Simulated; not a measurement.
**OH on the (0001) surface of wurtzite GaN (2x2 Ga adatom at T4; a constructed slab, bottom: 3 H on 4 bottom sites), one in a cell of 36 Å², started at the site 'over Ga at depth 1.7 Å #2'**

Host crystal: wurtzite GaN, with a band gap (PBE, scalar-relativistic without spin-orbit coupling).

Level of theory: r2SCAN, at the PBE geometry (plane waves to 500 eV, PAW).

Slab: 46 atoms, 13.9 Å thick at the start with caps and adatoms under the adsorbate (thin: gaps and levels are the slab's own); k 4x4x1, smearing 0.01 eV, dipole-corrected; single point; no symmetry held, on the structure that PBE left; spin-polarised, ending with about 1.0 μB a cell; orders that need a larger cell were not tried, no spin-orbit, no U, no dispersion correction. The program's check for a lower electronic state was not made. At the end it is bonded to 2 Ga. In PBE it is, or lies within 0.03 eV of, the lowest of the starts that converged; the order may differ at this level.

```yaml
energy of the end state, in which the adsorbate broke or entered a bond of the host, against H2O(g) − ½ H2(g) at the same level: -1.10 eV
gap_of_the_slab_on_its_k_mesh: 0.22 eV
highest_filled_level_below_the_top_vacuum_level: 3.83 eV
change_of_the_step_from_the_bottom_to_the_top_vacuum_level_against_the_clean_slab: -0.54 eV
height of the binding atom over the mean of the host atoms within 0.3 Å of the top one: -0.053 Å
magnetic_moment_of_the_cell: 1.00 μB
caution: the clean host was not checked against rearrangement in a larger or rattled cell
```

A negative adsorption energy means that the adsorbate is more stable on the surface than in its reference.
